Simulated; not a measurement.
O interstitial started on S in monolayer 1H WS2

These are PBE, PAW (plane waves to 420 eV) values and carry that method's errors. Cell: 48 sites, 4×4×1 repeats of a cell of 3 atoms; final energies on a 3×3×1 Γ-centred mesh. Site at the start: bound to S, open side.  Spin–orbit coupling is left out, which matters for the bands of a heavy element like W. Each state is the lowest found from its start.

The name describes the start; the neighbours show where the atoms ended.

| charge | moment (μB) | point group | largest move off a lattice site (Å) | neighbours of the last O atom of the defect at the end (Å) | above the lowest spin state (eV) |
|---|---|---|---|---|---|
| 0 | 0.0 | C3v | 0.10 | S 1.49 | 0.00 |
| 0 | not spin-polarised | C3v | 0.10 | S 1.49 | 0.00 |

Point groups are those of the whole cell at tolerances of 0.03 and 0.1 Å ("near" where only the looser one holds); none is given for unsettled states.

Starting moments that weren't kept: charge 0 began with 2 μB and ended with 0.0, so both rows show the same non-magnetic state.
